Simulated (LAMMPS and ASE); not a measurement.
Interatomic potentials scored against PBE on 6 thermal frames of hot crystalline Ta (bcc), 54 atoms, from CHGNet MD at 3550 K and 0 GPa (the run was meant to be a melt, but the atoms stay near their bcc sites, so this is a hot crystal and not a liquid or glass).

Reference: DFT, PBE, plane waves, the unnamed code's default PAW set, run with the unnamed code at one k-point, whose own sampling error enters the misses (most for metals); rms force 1.68 eV/Å, static pressure 2.8 GPa, which carries the basis error of a finite cutoff. Potentials ran in LAMMPS and ASE. The frames were drawn by MD with CHGNet 0.3.0, so they lie where that potential goes, which can favour it. The MPtrj networks were trained on PBE and PBE+U, and their training set holds relaxations of crystals, many of these compositions among them. Potentials trained on another functional, or fitted to measurement, also carry the gap between that and the reference.

- SevenNet-l3i5: SevenNet-l3i5, trained on MPtrj
- EAM-type CuTa.eam.alloy: classical MD, LAMMPS pair style eam/alloy, file CuTa.eam.alloy
- Ta_param.pod: classical MD, LAMMPS pair style pod, file Ta_param.pod
- CHGNet r2SCAN: CHGNet transfer-learned on r2SCAN data
- CHGNet 0.3.0: CHGNet 0.3.0, trained on MPtrj (PBE and PBE+U)
- fitted Lennard-Jones: Lennard-Jones 12-6 pair potential, with sigma and epsilon fitted to these very forces
- SevenNet-0: SevenNet-0, trained on MPtrj
- SNAP Ta06A.snap: classical MD, LAMMPS pair style snap, file Ta06A.snap
- MEAM library.meam-Ta: classical MD, LAMMPS pair style meam, file library.meam (library.meam-Ta)

```tsv
potential	force RMSE (eV/Å)	RMSE over rms force	force correlation	relative energy RMSE (meV/atom)	static pressure miss (GPa)
SevenNet-l3i5	0.27	0.16	0.99	9.4	-1.1
EAM-type CuTa.eam.alloy	0.39	0.23	0.97	11	-9.0
Ta_param.pod	0.53	0.31	___	11	-6.7
CHGNet r2SCAN	0.78	0.47	0.97	21	___
CHGNet 0.3.0	0.35	0.21	0.98	11	-5.5
fitted Lennard-Jones	0.76	0.45	___	26	+1.9
SevenNet-0	0.30	0.18	0.98	9.9	-2.9
SNAP Ta06A.snap	0.38	0.23	0.97	11	-9.0
MEAM library.meam-Ta	2.5	1.48	___	36	-3.2
```

What belongs in the gaps?


- fitted Lennard-Jones, force correlation: 0.89
- CHGNet r2SCAN, static pressure miss (GPa): -8.6
- Ta_param.pod, force correlation: 0.95
- MEAM library.meam-Ta, force correlation: 0.49
